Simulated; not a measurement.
(MgO)2/(ZnO)6 wurtzite (10-10) superlattice on GaN (MgO held in this type, which need not be the stable form), space group Pmc2_1.

```xyz
32
Lattice="3.2181 0.0000 0.0000 0.0000 5.2437 0.0000 0.0000 0.0000 23.0384" Properties=species:S:1:pos:R:3 pbc="T T T"
Mg     0.0000     0.0044    -0.0113
O      0.0000     1.9998     0.0051
Mg     1.6091     2.6390     0.9607
O      1.6091     4.6380     0.9734
Mg     1.6091     0.0171     2.8657
O      1.6091     2.0162     2.8531
Mg     0.0000     2.6262     3.8377
O      0.0000     4.6216     3.8213
Zn     0.0000    -0.0140     5.7216
O      0.0000     1.9905     5.7155
Zn     1.6091     2.5956     6.7234
O      1.6091     4.6013     6.7185
Zn     1.6091    -0.0241     8.6111
O      1.6091     1.9748     8.6103
Zn     0.0000     2.5990     9.6017
O      0.0000     4.5971     9.6058
Zn     0.0000    -0.0234    11.4967
O      0.0000     1.9748    11.4917
Zn     1.6091     2.5985    12.4841
O      1.6091     4.5968    12.4901
Zn     1.6091    -0.0233    14.3807
O      1.6091     1.9749    14.3747
Zn     0.0000     2.5984    15.3682
O      0.0000     4.5966    15.3732
Zn     0.0000    -0.0229    17.2632
O      0.0000     1.9753    17.2590
Zn     1.6091     2.5978    18.2537
O      1.6091     4.5967    18.2545
Zn     1.6091    -0.0262    20.1415
O      1.6091     1.9794    20.1463
Zn     0.0000     2.6079    21.1433
O      0.0000     4.6123    21.1493
```

All values below come from PBE (plane waves to 420 eV, PAW). Scalar-relativistic, without spin–orbit coupling; PBE gaps are too small against experiment. Its k-point mesh 7×5×1, Fermi–Dirac width 0.01 eV.

Problem. List the levels next to the gap at Γ of this cell's own (folded) zone, from the top of the valence band (the table ends after a fixed count of bands, which can cut a degenerate set).

Solution. 
```csv
band,E − E_v (eV)
v4,-0.209
v3,-0.122
v2,-0.103
v1,0.000
c1,0.998
c2,1.802
c3,2.223
c4,3.387
```
